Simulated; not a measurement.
The starting structures come from a database of crystals and need not be the phases stable at ambient conditions.

Input:

```
CELL_PARAMETERS angstrom
      3.76694     0.00000     0.00000
      1.88347     6.15358     0.00000
      0.00000     1.92833     6.32896
ATOMIC_POSITIONS crystal
  Ti 0.80471 0.39058 0.71624
  Ti 0.19529 0.60942 0.28376
  Ti 0.09993 0.80014 0.71040
  Ti 0.90007 0.19986 0.28960
  O  0.05835 0.88330 0.36998
  O  0.94165 0.11670 0.63002
  O  0.63807 0.72386 0.70660
  O  0.36193 0.27614 0.29340
  O  0.13281 0.73438 0.00471
  O  0.86719 0.26562 0.99529
  O  0.73651 0.52698 0.34750
  O  0.26349 0.47302 0.65250
```

Space group of this cell: C2/m. The cell is taken as given; by r2SCAN its mean pressure is -5.6 GPa.

Calculation: r2SCAN (plane waves, PAW).

The current runs along the normal of the first two printed vectors; no spin-orbit coupling. Scaled by the factor s: all lengths (ions clamped). Meshes 8×8×6 and 8×6 across the current in all rows.

```json
[
 {"s": "0.98", "mean pressure (GPa)": "7.6", "band gap (eV)": "3.35"},
 {"s": "1.00", "mean pressure (GPa)": "-5.6", "band gap (eV)": "3.11"},
 {"s": "1.02", "mean pressure (GPa)": "-15.6", "band gap (eV)": "?"}
]
```

Question: Take the slope of the band gap against ln s from the two given rows, extrapolate to s = 1.02, and say what the run there gives.

Answer: Slope = (3.35 − 3.11) / ln 0.98 = -11.9 eV. The line gives 3.11 + (-11.9) × ln 1.02 = 2.87 eV. The run gives 2.89 eV, which agrees with the line within the rounding of the printed gaps.
